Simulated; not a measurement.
## (Si,Ge)C: C$_{2}$GeSi

A 16-atom cell of (Si,Ge)C started in the wurtzite structure, site fractions Si 0.500, Ge 0.500, short-range order -0.33 in the first shell of the mixed sites (0 is random, a negative value favours unlike neighbours), space group Pmc2_1 at the end, an ordered arrangement that its symmetry holds.

Values marked by level come from PBE (plane waves to 420 eV, PAW); PBE with spin-orbit coupling (plane waves to 420 eV, PAW); HSE06 (plane waves to 420 eV, PAW). Geometries and values that name no level are of the first. Values not marked SOC have no spin–orbit coupling; PBE gaps are too small against experiment. Its k-point mesh 5×5×4, Fermi–Dirac width 0.01 eV. HSE06 ran on meshes of its own (3×3×3); its edges and gaps are taken over the mesh and over extra points off it, mostly where PBE has its edges.

The volume per atom is 11.33 Å³, the C–Si bonds is 1.903 Å on average, from 1.891 to 1.907 (16) and the C–Ge bonds is 1.989 Å on average, from 1.978 to 2.004 (16). The PBE gap over the mesh and listed points off it is 2.10 eV. The HSE06 gap (3×3×3 mesh) is 3.01 eV and the PBE+SOC gap over the mesh and listed points off it is 2.10 eV.

```yaml
crystal:
  lattice:
    - [-3.16850, 0.00007, -5.21239]
    - [3.16850, -0.00007, -5.21239]
    - [3.16862, -5.48678, 0.00000]
  atoms:
    - { symbol: Si, position: [0.91700, 0.58076, 0.33623] }
    - { symbol: Si, position: [0.41700, 0.08076, 0.33623] }
    - { symbol: Ge, position: [0.91368, 0.58357, 0.83012] }
    - { symbol: Ge, position: [0.41368, 0.08357, 0.83012] }
    - { symbol: Ge, position: [0.83357, 0.16368, 0.16988] }
    - { symbol: Ge, position: [0.33357, 0.66368, 0.16988] }
    - { symbol: Si, position: [0.83076, 0.16700, 0.66377] }
    - { symbol: Si, position: [0.33076, 0.66700, 0.66377] }
    - { symbol: C, position: [0.73791, 0.39427, 0.34361] }
    - { symbol: C, position: [0.23791, 0.89427, 0.34361] }
    - { symbol: C, position: [0.71810, 0.39470, 0.82340] }
    - { symbol: C, position: [0.21810, 0.89470, 0.82340] }
    - { symbol: C, position: [0.14470, 0.46810, 0.17660] }
    - { symbol: C, position: [0.64470, 0.96810, 0.17660] }
    - { symbol: C, position: [0.14427, 0.48791, 0.65639] }
    - { symbol: C, position: [0.64427, 0.98791, 0.65639] }
```
